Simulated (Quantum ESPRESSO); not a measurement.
## A worked fit of the energy against the cutoff, with one run withheld: AlN (R3m, 2 atoms in the cell)

```yaml
crystal:
  lattice:
    - [0.00000, 2.20095, 2.20095]
    - [2.20095, 0.00000, 2.20095]
    - [2.20095, 2.20095, 0.00000]
  atoms:
    - { symbol: Al, position: [0.00656, 0.00656, 0.00656] }
    - { symbol: N, position: [0.25000, 0.25000, 0.25000] }
```

Level of theory: PBEsol, PseudoDojo standard norm-conserving (PBESOL) pseudopotentials (plane waves; Quantum ESPRESSO).

Base settings: ecutwfc = 85 Ry; occupations = smearing; smearing = fd; degauss = 0.0036749 Ry; potentials = {Al: Al.upf, N: N.upf}; K_POINTS = automatic 7 7 7 0 0 0; conv_thr = 1e-09 Ry; mixing_beta = 0.5.

The last step of the ladder, which sets the zero, is ecutwfc = 204 Ry.

The starting cell has typed, rounded lattice constants, without a prior relaxation at this level. Its lattice was rescaled by up to half a per cent. One atom was moved a little off its site on purpose.

An empirical form for the window shown: the miss falls exponentially with the largest wave vector, which goes as √cutoff: ln(ΔF) = a + b·√cutoff.

```
ecutwfc  √cutoff (√Ry)  F less the last step's (meV/atom)  ln of it
-------  -------------  ---------------------------------  --------
34 Ry            5.831                            1302.11     7.172
38 Ry            6.164                             829.22     6.720
42 Ry            6.481                                  ?         ?
47 Ry            6.856                             260.15     5.561
51 Ry            7.141                             144.24     4.971
```

Task: Fit the line to the 4 rows given and predict the withheld one.

Result: Means: x̄ = 6.4980, ȳ = 6.1060. Σ(x − x̄)(y − ȳ) = -1.841 and Σ(x − x̄)² = 1.098, so b = -1.677 and a = ȳ − b·x̄ = 17.003; ΔF halves for each 0.41 in √cutoff. The largest residual of the fitted rows is 0.057. At x = 6.481 the line gives 6.134, that is 461 meV/atom. The run gave 512.31 meV/atom, a miss of 51.31 meV/atom (10 %). The table is a window of a longer ladder. The rows were chosen because the form fits them, the withheld one included, so this shows the method and is no test of the form.

Left out of this page: 10 runs of the series outside the window shown, repeating another row's setting, or not comparable.
